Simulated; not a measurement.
# How the smallest direct gap on the k points sampled of TiO2 (C2/m, No. 12, 12 atoms in the cell; start mp-554278; the bronze phase, TiO2(B)) moves with the method

No measured value is used here.

| level (code) | value (eV) | cell (Å³/atom) |
|---|---|---|
| LDA | 3.04 | 11.51 |
| PBEsol | 3.01 | 11.81 |
| r²SCAN | 3.41 | 11.89 |
| r²SCAN+rVV10 | 3.43 | 11.83 |

At these levels the smallest gap is indirect and lower: LDA 2.84, PBEsol 2.81, r²SCAN 3.20, r²SCAN+rVV10 3.22 eV. Computed values are for a static lattice.  Each level is taken at its own relaxed cell. Cutoffs differ between the levels. The program's density-functional and Hartree–Fock values are scalar-relativistic unless marked +SOC, with PAW data made under PBE.

A start named mp-… is a Materials Project structure.

The program is a code for electronic structure.
